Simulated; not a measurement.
# A computed series for ZnTe: thickness series

Take ZnTe in the zinc blende structure (space group F-43m, No. 216; a = 6.1791 Å) as the base. Axes: x, y, z lie along the cube axes.

Free-standing slabs (2 atom(s) a layer) normal to [110] with 15 Å of vacuum; in-plane cell held at bulk.

Levels (PAW): PBE (420 eV, without spin-orbit coupling); PBEsol (420 eV, no spin-orbit coupling).

The base cell above is that of PBE; each level relaxes its own structures.

| case | band gap, PBE | band gap, PBEsol |
|---|---|---|
| 1 layer | 1.44 eV | 1.42 eV |
| 2 layers | 2.33 eV | ? |
| 4 layers | 1.75 eV | ? |
| 5 layers | 1.61 eV | 1.72 eV |
| 6 layers | 1.54 eV | 1.66 eV |
| 7 layers | 1.48 eV | ? |

Q: Some entries are withheld; estimate them.

A: 
- 2 layers, band gap, PBEsol: 2.32 eV
- 4 layers, band gap, PBEsol: 1.85 eV
- 7 layers, band gap, PBEsol: 1.60 eV

For 1 and 2 layers the two levels nearly agree; from 4 layers on, PBEsol gives the wider gap.

With Te present, leaving out spin-orbit coupling can change the band edges. Gaps are read on the SCF mesh and a high-symmetry path. Stability against distortions was not tested.
